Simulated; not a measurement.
Take MoS2 in the 2H-MoS2 type structure (space group P6_3/mmc, No. 194; a = 3.173 Å, c = 12.437 Å; layered, stacked along the Cartesian z axis) as the base.

The other end (x = 1) is MoTe2 (space group P6_3/mmc, No. 194; layered, stacked along the Cartesian z axis): 25.67 Å³/atom, gap 0.87 eV.

The values are results of Kohn–Sham DFT with the r2SCAN+rVV10 functional, run with PAW and 500 eV plane waves, spin-orbit coupling left out, not measurements.

Before the change:

```
Item                                   Value
---------------------  ---------------------
Band gap                             1.01 eV
Valence-band top at Γ  0.00, -1.13, -1.36 eV
```

It is then changed as follows: a fraction x = 0.25 of the S sites is given to Te, ordered in a cell of 12 atoms (starting symmetry Pmn2_1) and fully relaxed.

Tabulated Pauling electronegativity and covalent radius: S 2.58, 1.05 Å; Te 2.10, 1.38 Å.

Starting cell:

```yaml
crystal:
  lattice:
    - [-1.64027, 2.84103, 0.00000]
    - [-4.92081, -2.84103, 0.00000]
    - [0.00000, 0.00000, 12.85807]
  atoms:
    - { symbol: Mo, position: [0.50000, 0.83333, 0.25000] }
    - { symbol: Mo, position: [0.00000, 0.33333, 0.25000] }
    - { symbol: Mo, position: [0.00000, 0.66667, 0.75000] }
    - { symbol: Mo, position: [0.50000, 0.16667, 0.75000] }
    - { symbol: Te, position: [0.50000, 0.83333, 0.62491] }
    - { symbol: S, position: [0.00000, 0.33333, 0.62491] }
    - { symbol: Te, position: [0.00000, 0.66667, 0.12491] }
    - { symbol: S, position: [0.50000, 0.16667, 0.12491] }
    - { symbol: S, position: [0.00000, 0.66667, 0.37509] }
    - { symbol: S, position: [0.50000, 0.16667, 0.37509] }
    - { symbol: S, position: [0.50000, 0.83333, 0.87509] }
    - { symbol: S, position: [0.00000, 0.33333, 0.87509] }
```

Task: What happens to the band gap and valence-band top at Γ?

Result: The band gap decreases by 0.217 eV, from 1.01 eV to 0.80 eV; the valence-band top at Γ (three highest levels, from the VBM) becomes 0.00, -0.66, -0.77 eV (base: 0.00, -1.13, -1.36 eV).

These are small ordered cells, not random alloys; other orderings at the same x differ. The 12-atom cell is doubled in the plane, which folds levels from an M point of the base onto Γ, so the second and third levels can't be compared one to one with the base's. With Te present, leaving out spin-orbit coupling can change the band edges. Whether these cells are dynamically stable was not tested.
